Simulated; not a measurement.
Hypothetical rock salt WGe: 7 layers

Take WGe in the rock salt structure (space group Fm-3m, No. 225; a = 5.156 Å; a hypothetical phase, not in the database extracts checked) as the base. Axes: x, y, z lie along the cube axes.

One thing is altered: a free-standing slab of 7 layers (14 atoms, 2 a layer) is cut normal to the z axis, with 15 Å of vacuum and the in-plane cell held at bulk.

Computed with plane-wave PAW DFT at the PBE level (unnamed code 420 eV), no spin-orbit coupling. Settings: 13×13×1 k-points, 0.05 eV Fermi–Dirac smearing, for the changed cell.

```csv
quantity,base,changed,shift
layer's space group (with vacuum),–,P4/mmm (No. 123),–
band gap,zero,zero,–
```

Cost of the whole job for the changed cell (relaxation, final SCF and bands): around 10 core-minutes (rough).

The slab doesn't keep the rock salt structure: on relaxation atoms move by up to 1.15 Å, and it ends lower in energy than the same amount of bulk (by 2.0 J/m² of cell area, both faces together). The rock salt bulk is thus not the most stable arrangement at this level, and the zero gap of the changed cell belongs to the rearranged slab. No phonon test of stability was made. The runs are not spin-polarised, and no magnetic order was tried.
